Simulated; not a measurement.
```
CELL_PARAMETERS angstrom
      3.19008     0.00000     0.00000
      0.00000     4.51134     0.00000
      0.00000     0.00000    21.53686
ATOMIC_POSITIONS crystal
  Mg 0.00000 0.00000 0.99502
  O  0.00000 0.50000 0.99721
  Mg 0.50000 0.50000 0.06653
  O  0.50000 0.00000 0.06591
  Mg 0.00000 0.00000 0.13388
  O  0.00000 0.50000 0.13412
  Mg 0.50000 0.50000 0.20282
  O  0.50000 0.00000 0.20282
  Mg 0.00000 0.00000 0.27177
  O  0.00000 0.50000 0.27152
  Mg 0.50000 0.50000 0.33912
  O  0.50000 0.00000 0.33974
  Mg 0.00000 0.00000 0.41062
  O  0.00000 0.50000 0.40844
  Sc 0.50000 0.50000 0.48226
  N  0.50000 0.00000 0.48234
  Sc 0.00000 0.00000 0.55362
  N  0.00000 0.50000 0.55345
  Sc 0.50000 0.50000 0.62914
  N  0.50000 0.00000 0.62921
  Sc 0.00000 0.00000 0.70282
  N  0.00000 0.50000 0.70282
  Sc 0.50000 0.50000 0.77651
  N  0.50000 0.00000 0.77644
  Sc 0.00000 0.00000 0.85202
  N  0.00000 0.50000 0.85220
  Sc 0.50000 0.50000 0.92339
  N  0.50000 0.00000 0.92331
```

All values below come from PBE (plane waves to 420 eV, PAW). Spin–orbit coupling is left out; PBE gaps are too small against experiment. Its k-point mesh 10×7×2, Fermi–Dirac width 0.01 eV.

Task: This cell holds two materials in layers. Name them, and give its gap.

Result: A (110) superlattice of 7 layers of MgO and 7 of ScN (both in the rock salt type), in-plane lattice that of ScN; the cell holds Mg7O7Sc7N7.
PBE gap of the superlattice over the mesh and listed points off it: 0.45 eV
